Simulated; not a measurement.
Neutral impurities on the Mo site of bcc Mo: relaxed bond lengths against the impurity's covalent radius (Cordero's table). Method: PBE, PAW (plane waves to 420 eV). Cell and caveats: 54-site cell; 4×4×4 shifted k-points; no spin–orbit coupling; no Hubbard U; not converged in cell size; the relaxation kept the symmetry of the starting site.

| impurity | x: covalent radius (Å) | y: mean distance to the nearest shell of neighbours (Å) |
|---|---|---|
| P | 1.07 | 2.72 |
| Al | 1.21 | 2.77 |
| Cu | 1.32 | 2.76 |
| Cr | 1.39 | 2.71 |
| Ru | 1.46 | 2.75 |
| W | 1.62 | 2.74 |
| S | 1.05 | ? |

**Question.** Fit a straight line to the 6 complete rows and predict the last.

**Answer.** Means: x = 1.345, y = 2.742; Sxx = 0.185, Sxy = 0.001. Slope 0.001 / 0.185 = 0.00, intercept 2.742 − 0.00 × 1.345 = 2.74 Å; the rows scatter by 0.03 Å about the line, and R² = 0.00, so these rows show no linear trend with the covalent radius, and the line predicts little more than their mean. Prediction: 2.74 + 0.00 × 1.05 = 2.74 Å. The calculation gave 2.71 Å, 0.03 Å below the line, about as much as the rows scatter.
